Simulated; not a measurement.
Starting geometry of a relaxation of a model of amorphous indium oxide (In₂₄O₃₅), as a machine-learned potential (CHGNet) left it. It is a model cell: composition and starting density were chosen by hand, and all elements were melted together. Formal charges leave 2 electrons over.

```xyz
59
Lattice="9.5964 0.0000 0.0000 0.0000 9.5964 0.0000 0.0000 0.0000 9.5964" Properties=species:S:1:pos:R:3 pbc="T T T"
In     1.2945     8.4086     8.8914
In     7.2594     6.5125     2.4986
In     1.4647     2.1347     3.3190
In     6.1123     5.3686     9.2150
In     2.3725     8.5074     5.1663
In     9.5799     1.7337     9.4061
In     6.5361     5.4430     5.7532
In     3.0240     3.6598     0.2323
In     0.5303     5.3859     1.4228
In     3.7591     0.2526     1.1179
In     4.7467     2.5594     4.8064
In     1.8101     2.2492     6.8934
In     6.3747     2.3030     8.3594
In     9.3205     4.9804     7.8721
In     0.1171     5.2988     4.6784
In     8.1176     2.1223     5.5457
In     7.3546     2.9503     2.4811
In     5.7693     9.0915     4.0886
In     4.8821     8.3927     7.8469
In     9.0897     9.1187     3.1025
In     7.2681     9.2803     0.3504
In     8.4495     8.5545     6.7418
In     3.3547     5.4164     6.4382
In     4.1053     6.5542     2.4798
O      8.9085     1.7520     3.4461
O      7.6485     4.0747     4.4444
O      1.8604     1.0940     8.6209
O      7.5935     1.8930     0.5908
O      0.6705     3.7447     9.4705
O      5.7461     1.6352     3.2423
O      2.7358     2.0363     5.0440
O      1.4229     9.5598     3.6597
O      5.0879     6.2585     7.3937
O      0.2201     3.5690     6.2556
O      5.6715     6.7702     1.0505
O      7.1642     8.7105     2.3556
O      4.6748     4.5903     5.0569
O      2.7987     2.0284     1.6383
O      5.1385     3.5564     0.0032
O      8.4010     1.2027     7.5786
O      7.0236     8.0914     8.2189
O      7.2709     4.3470     7.7571
O      0.9585     8.6235     6.8018
O      7.8253     4.7804     1.3901
O      9.3086     6.8109     3.0246
O      0.9147     4.1595     3.1349
O      4.3361     8.9247     5.8504
O      2.8842     3.8653     7.6889
O      5.3430     0.4946     9.2209
O      2.7482     5.4735     1.3151
O      0.2875     6.5311     9.1946
O      5.8532     6.8304     4.0578
O      4.0001     8.6326     2.8581
O      7.7527     9.3958     4.9765
O      2.0492     6.3861     5.1493
O      9.4789     9.3312     0.7302
O      8.5335     6.3360     6.1901
O      6.0964     2.0348     6.2866
O      3.3166     8.2504     9.3514
```

Computed with PBE, scalar-relativistic without spin-orbit coupling (plane waves to 420 eV, PAW). Sampling: the zone centre alone; Fermi-Dirac width 0.02 eV; no spin polarisation. The cell may change its shape at fixed volume.

Bonds are counted up to In-In 3.12 Å, In-O 2.70 Å, O-O 1.58 Å. Two cations that share two anions don't count as bonded, nor two that share one unless they lie closer than In-In 3.04 Å.

Problem. What does the relaxation do?

Solution. The energy falls by 22 meV/atom in 19 steps, and the largest force component goes from 0.32 to 0.018 eV/Å. Self-consistency was reached. Stress components of up to 1.9 GPa stay. Mean coordination at one set of cut-offs (metal atoms count anions alone where O, N, F or Cl are present): In 5.04 to 5.25, O 3.46 to 3.60.

Problem. How do the atoms move (Å, apart from the cell's own change and a common shift)?

Solution. 
```csv
atom,dx,dy,dz
O55,0.71,0.33,-0.69
O48,-0.70,0.57,-0.22
O35,-0.35,-0.46,0.47
O40,0.23,-0.68,0.18
In24,-0.60,0.36,-0.21
O37,0.07,-0.41,0.51
O50,-0.44,0.33,-0.29
In22,0.31,-0.49,0.20
In16,0.15,-0.56,0.15
O52,0.20,0.02,0.50
In11,0.09,-0.41,0.32
O47,0.21,0.48,0.03
In5,0.29,0.34,-0.20
O39,-0.30,0.23,-0.22
In8,-0.21,0.36,-0.15
O43,0.36,-0.20,-0.13
O33,-0.35,0.19,0.14
O34,-0.24,-0.35,-0.04
O41,-0.14,-0.33,0.22
O51,-0.21,0.18,-0.31
O58,0.35,0.05,0.20
In15,-0.24,-0.28,-0.16
In23,0.13,0.24,-0.30
In2,-0.24,-0.21,0.24
O54,0.24,-0.30,0.12
O26,-0.15,0.26,-0.26
O59,0.02,0.19,0.29
In13,-0.13,0.24,0.19
In10,0.08,0.32,0.01
In9,-0.28,0.12,-0.11
O57,0.21,-0.24,-0.05
In7,0.01,-0.27,0.15
In4,-0.08,0.27,0.07
O53,0.12,0.25,0.08
In12,0.06,0.24,-0.14
O32,0.00,-0.01,-0.27
O38,-0.03,0.23,-0.13
O30,0.17,-0.03,0.19
In18,0.19,-0.11,0.00
O42,-0.04,0.14,0.17
In21,0.15,-0.03,-0.14
O31,0.01,-0.19,-0.07
In20,0.03,-0.18,-0.02
O45,-0.14,-0.10,-0.06
O44,-0.13,0.09,-0.10
In1,0.16,0.06,-0.04
O29,-0.11,-0.02,0.13
O36,0.03,-0.15,-0.05
In14,0.09,-0.13,-0.02
O27,0.00,0.09,-0.12
In19,0.02,0.13,0.07
O56,0.08,-0.07,0.05
O49,0.10,0.05,0.02
In3,-0.02,-0.01,-0.11
In6,0.06,-0.07,-0.01
O46,0.06,0.01,-0.07
In17,0.08,-0.05,0.01
O28,0.05,0.01,-0.06
O25,0.01,-0.04,0.04
```
